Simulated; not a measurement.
Band-edge transport in semiconductors and insulators: BP (F-43m) under several functionals (unnamed code with spin-orbit coupling). The PBE cell:

```xyz
2
Lattice="0.0000 2.2742 2.2742 2.2742 0.0000 2.2742 2.2742 2.2742 0.0000" Properties=species:S:1:pos:R:3 pbc="T T T"
B      0.0000     0.0000     0.0000
P      1.1371     1.1371     1.1371
```

```csv
Functional,cell relaxed with,volume (Å³/atom),band gap,electron conductivity mass,hole conductivity mass,"Seebeck coefficient, n-type 1e19 cm⁻³"
PBE,PBE,11.76,1.24 eV,0.33 mₑ,0.42 mₑ,-337 μV/K
PBEsol,PBEsol,11.54,1.10 eV,0.33 mₑ,0.42 mₑ,-336 μV/K
HSE06,PBEsol,11.54,___,___,___,___
```

Question: Given the cheaper levels, estimate the HSE06 row.

Answer: 
- HSE06, band gap: 1.93 eV
- HSE06, electron conductivity mass: 0.32 mₑ
- HSE06, hole conductivity mass: 0.41 mₑ
- HSE06, Seebeck coefficient, n-type 1e19 cm⁻³: -331 μV/K

For the band gap, PBE gives 1.24 eV and HSE06 1.93 eV: PBE lies 36 % below.

Masses are for dilute carriers at 300 K, harmonic means over directions unless an axis is named. Seebeck coefficients are for the stated density at 300 K, with one relaxation time for all states and whether or not that doping can be reached.
